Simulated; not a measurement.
# BN: response to strain

The reference is BN in the zinc blende structure (space group F-43m, No. 216).

```
CELL_PARAMETERS angstrom
      0.00000     1.80486     1.80486
      1.80486     0.00000     1.80486
      1.80486     1.80486     0.00000
ATOMIC_POSITIONS crystal
  B  0.00000 0.00000 0.00000
  N  0.25000 0.25000 0.25000
```

Cartesian axes are those of the cell as printed.

Strains are applied to the cell and any free atomic positions relax; under biaxial strain the out-of-plane vector relaxes too.

Calculations: DFT with r2SCAN, PAW potentials and a 500 eV plane-wave cutoff, scalar-relativistic without spin-orbit coupling.

Candidates:
(a) biaxial strain −0.42 %, plane normal [111], relaxed out of plane
(b) biaxial strain −0.83 %, plane normal [111], relaxed out of plane
(c) biaxial strain −1.25 %, plane normal [111], relaxed out of plane
(d) biaxial strain −2.08 %, plane normal [111], relaxed out of plane

Problem. Order them by out-of-plane strain, highest first.

Solution. (d) biaxial strain −2.08 %, plane normal [111], relaxed out of plane (+0.33 %), (c) biaxial strain −1.25 %, plane normal [111], relaxed out of plane (+0.20 %), (b) biaxial strain −0.83 %, plane normal [111], relaxed out of plane (+0.13 %), (a) biaxial strain −0.42 %, plane normal [111], relaxed out of plane (+0.07 %)

Stability against distortions was not tested.
